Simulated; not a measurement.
# InSe (P-6m2, No. 187; cell taken from a computed entry): properties by level of theory

```
level (code)           equilibrium lattice constant a (Å)  lattice parameter c (Å)  cohesive energy (eV/atom)
---------------------  ----------------------------------  -----------------------  -------------------------
PBE                                            …                   18.640                          …
PBEsol                                     4.008                   16.870                       3.35
r²SCAN+rVV10                               4.019                        …                          …
```

**Question.** What belongs in the gaps?

**Answer.** 
- PBE, equilibrium lattice constant a (Å): 4.087
- PBE, cohesive energy (eV/atom): 2.99
- r²SCAN+rVV10, lattice parameter c (Å): 16.839
- r²SCAN+rVV10, cohesive energy (eV/atom): 3.33

Caveats: the cell comes from a level without a dispersion term, which matters for the spacing of layers, chains or molecules (PBE, PBEsol); the relaxation could not lower the start's symmetry, so the cell can be a saddle point above a distorted one (PBE, PBEsol, r²SCAN+rVV10). The program's density-functional and Hartree–Fock values are scalar-relativistic unless marked +SOC, with PAW data made under PBE.

Free atoms are spin-polarised, in the lowest state found; at levels without +SOC their spin–orbit coupling is left out.
